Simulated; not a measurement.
The reference is InAs in the zinc blende structure (space group F-43m, No. 216; a = 6.026 Å). Axes: x, y, z lie along the cube axes.

The values are results of Kohn–Sham DFT with the LDA functional, run with PAW and 420 eV plane waves, no spin-orbit coupling, not measurements.

For the base:

| Property | Result |
|---|---|
| Shortest interatomic distance | 4.931 bohr |
| Pressure | 0.0 GPa |

The change: tensor shear ε_xy = +1.14 % (engineering shear γ = 0.0228); the atoms relax in the strained cell.

Problem. What happens to the shortest interatomic distance, largest internal atomic displacement, energy relative to the base, valley order and pressure?

Solution. The shortest interatomic distance drops by 0.011 bohr (4.931 bohr → 4.920 bohr); the largest internal atomic displacement comes out as 0.012 Å; the energy grows by 1.7 meV/atom; the valley order (the lowest conduction-band minima on the path, energy above the VBM, named in the base's zone) comes out as Γ 0.04 eV; L along [1-1-1] 0.68 eV; L along [111] 0.87 eV; X along [001] 1.32 eV; the pressure (mean of the normal stresses, compression positive) remains 0.0 GPa.

LDA wrongly closes the gap of InAs and puts the s-like Γ state below the p-like valence top. The 0.04 eV level at Γ is therefore a p-like state split off by the shear, not the s-like conduction minimum of real InAs, and the energies above the VBM are no guide to measured valley energies.

No phonon test of stability was made. All final runs are without spin polarisation.
